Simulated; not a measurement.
Surface: Si(100) 2x1 dimer surface, one row of 4 dimers, 5 layers, bottom layer H-capped and fixed, every top atom capped by H; cell 7.7 x 15.3 Å; one H replaced by SH; about 5 Å thick over the host's atoms, 24 atoms held; the lower dihydride is canted and the layers over it are shifted sideways by a few tenths of an Å, alike in all states. Level of theory: PBE-D3(BJ) (plane waves to 420 eV, PAW). Sampling: 2x1x1 k points. The slab states were run without spin polarisation. A thicker slab, a larger cell or a denser mesh can move such energies by a tenth of an eV or more. No zero-point or entropy terms are included. Each state was relaxed from one prepared geometry.

One TMA a cell is brought to Si(100)-2x1:H with one SH. Relaxed result near the molecule:

```
atom    x (Å)   y (Å)   z (Å)
------  -----  ------  ------
Si(1)   1.667   4.466   7.621
H(30)   1.112   4.432   9.012
H(31)   4.630   4.463   9.013
Si(32)  1.665   8.309   7.633
H(60)   1.107   8.299   9.018
H(61)   1.126  12.136   9.014
H(62)   4.631  12.086   9.001
S(63)   5.263   8.332   9.426
H(64)   5.387   9.681   9.489
Al(a0)  3.620   8.214  11.398
C(a1)   2.660   9.926  11.084
H(a2)   3.258  10.791  11.410
H(a3)   2.397  10.093  10.027
H(a4)   1.711   9.964  11.645
C(a5)   2.740   6.500  10.920
H(a6)   2.501   6.425   9.847
H(a7)   3.363   5.629  11.174
H(a8)   1.781   6.379  11.451
C(a9)   4.987   8.193  12.828
H(a10)  5.644   7.312  12.771
H(a11)  5.630   9.086  12.817
H(a12)  4.505   8.166  13.819
```

**Question.** What is the adsorption energy against the free TMA and the slab before, and how much of it is dispersion?

**Answer.** -0.73 eV (negative: bound); the D3 term gives -0.49 eV of it. Bonds to the surface: S(63)-Al(a0) 2.57 Å.

Here TMA is trimethylaluminium monomer, Al(CH3)3.
